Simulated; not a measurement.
NiSi with two functionals, strain tensor (xx, yy, zz, yz, xz, xy) = (−1.93, +1.37, +0.60, +0.31, −1.16, +0.07) %

Take NiSi (space group Pnma, No. 62; a = 5.190 Å, b = 3.350 Å, c = 5.624 Å; non-magnetic) as the base. Axes: x, y, z lie along a, b, c of the conventional cell.

(Cell as relaxed with PBE.)

Levels (PAW): PBE (420 eV, without spin-orbit coupling); r2SCAN (500 eV, without spin-orbit coupling).

Each level relaxes its own structure.

```json
[
 {"base": "volume per atom", "PBE": "12.22 Å³", "r2SCAN": "11.90 Å³"},
 {"base": "band gap", "PBE": "zero", "r2SCAN": "zero"}
]
```

The change: the symmetric strain tensor [-0.0193 0.0007 -0.0116; 0.0007 0.0137 0.0030; -0.0116 0.0030 0.0060]; the atoms relax in the strained cell.

```json
[
 {"quantity": "shortest interatomic distance", "PBE": "2.266 Å", "r2SCAN": "2.243 Å"},
 {"quantity": "band gap", "PBE": "zero", "r2SCAN": "zero"},
 {"quantity": "energy relative to the base (free energy F)", "PBE": "+5.1 meV/atom", "r2SCAN": "+5.3 meV/atom"},
 {"quantity": "pressure (mean of the normal stresses, compression positive)", "PBE": "0.2 GPa", "r2SCAN": "0.2 GPa"}
]
```

PBE's shortest interatomic distance lies 0.023 Å above r2SCAN's (1.0 %); the two agree on the band gap and pressure. Neither level is exact; r2SCAN is the comparison here, not a measurement.

Without a gap, meshes like the base's 9×14×8 leave anisotropic stresses uncertain by several tenths of a GPa, and small strain energies with them. Whether these cells are dynamically stable was not tested. Seeded moments were not kept for the base. The final runs are not spin-polarised.
